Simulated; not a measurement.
Sr on the 1x1 (100) surface of rock-salt TiN (cut with top plane N + Ti), one in a 3x3 cell, energies for each (81.2 Å²). Energies are against an atom of fcc Sr, without zero-point or thermal terms; each row is named by its start. No converged result for: 1 more start.

Host crystal: rock-salt TiN, a metal or without a clear band gap (PBE).

Level of theory: PBE (plane waves to 420 eV, PAW).

Model: 73-atom slab, 6.5 Å thick at the start under the adsorbate (thin: gaps and levels are the slab's own), 4x4x1 mesh, Fermi-Dirac 0.1 eV, dipole correction, 36 atoms held, the rest relaxed; each run with such symmetry as its start has; no spin, no spin-orbit, no U, no dispersion correction.

A negative adsorption energy means that the adsorbate is more stable on the surface than in its reference. Heights count from the host atoms within 0.3 Å of the top one.

```
starting site     E_ads (eV)  height (Å)  nearest host atom (Å)   bonded to  Δ work function (eV)  lateral drift (Å)
----------------  ----------  ----------  ---------------------  ----------  --------------------  -----------------
top N                   0.68        2.67                 N 2.53    N + 4 Ti                 -0.19                0.0
hollow N-N-Ti-Ti        0.94        2.62                 N 2.87  2 N + 2 Ti                 -0.10                0.0
```
